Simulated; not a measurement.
An input (PBEsol, PAW, 420 eV (no SOC)):

Input:
```yaml
crystal:
  lattice:
    - [3.8108569813, 0, 0]
    - [0, 3.8108569813, 0]
    - [0, 0, 5.42129091]
  atoms:
    - { symbol: Y, position: [0.5, 0, 0.7113771761] }
    - { symbol: Y, position: [0, 0.5, 0.2886228239] }
    - { symbol: O, position: [0, 0, 0.5] }
    - { symbol: O, position: [0.5, 0.5, 0.5] }
    - { symbol: F, position: [0.5, 0.5, 0] }
    - { symbol: F, position: [0, 0, 0] }
basis: { ecutwfc: 420, ecutrho_ratio: 4, xc_grid: 2, fft_grid_basis: typed }
kpoints: { mp_grid: { grid: [12, 12, 9] } }
hamiltonian:
  xc: pbesol
  dispersion: none
  pseudopotentials: { kind: paw }
total_charge: 0.157463
scf: { occupations: { method: fermi_dirac, width: 0.0259 }, convergence: { dr2_threshold: 0.0000000006 } }
relax: { f_tol: 0.005, max_steps: 30 }
output: { forces: true, stress: true }
checkpoint: { write: state.ck, write_every: 1000 }
```

Problem. Which symmetry and how many k-points will the program report, and about how many plane waves at Γ?

Solution. Space group P4/nmm (ITA 129) with 16 operations, k-points 140 of 1296, and 1523 plane waves at Γ.

Charged cell with a jellium background: band edges are those of the host's band count, energies are not comparable with the neutral cell, and many-body gap narrowing is missing. No phonon test of stability was made. The cell was made from YOF (space group P4/nmm, No. 129; a cell from a computed database, its experimental status unchecked) by this change: holes 2.0×10^21 cm⁻³.
